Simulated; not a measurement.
C (hexagonal diamond, lonsdaleite, P6_3/mmc), PBE, rigid bands run with an electronic-structure code: Condition of this run: uniaxial stress along c of -44 GPa (compression positive) (the target of the relaxation). band gap 3.46 eV, N_c = 1.20e19 cm⁻³ and N_v = 2.13e19 cm⁻³ at 300 K, conductivity masses along z (a = (2.50, 0.00, 0.00) Å; b = (-1.25, 2.16, 0.00) Å; c = (0.00, 0.00, 4.32) Å) of 0.298 mₑ (electrons) and 0.832 mₑ (holes). Take k_BT = 0.02585 eV.

**Question.** Find the intrinsic carrier density and the intrinsic Fermi level.

**Answer.** n_i = √(N_c N_v) exp(−E_g/2k_BT) = 1.60e19 × exp(−66.92) = 1.4e-10 cm⁻³. The level lies (k_BT/2) ln(N_v/N_c) = 7 meV from mid-gap (positive towards the conduction band). Each 0.1 eV added to the gap lowers n_i by a factor of 6.9.

**Question.** What thermal injection velocity √(2k_BT/πm) limits a ballistic channel along the direction named?

**Answer.** 9.86e6 cm/s for electrons and 5.90e6 cm/s for holes, a ratio of √(m_h/m_e) = 1.67, for dilute carriers.

**Question.** A film of it is 2 nm thick, with its normal along the direction named. Estimate the confinement energies in an infinite well.

**Answer.** ħ²π²/(2m t²) = 0.376 eV·nm²/(m/mₑ × t²) gives 315 meV for electrons and 113 meV for holes, so the gap would widen to about 3.89 eV. Finite barriers and nonparabolic bands lower this, and with several valleys or bands the heaviest mass along the normal sets the lowest level, not this average.

Rigid, parabolic bands with the computed gap; masses take one relaxation time for all states. Spin-orbit coupling is left out. Geometry: cell and atoms relaxed with PBEsol.
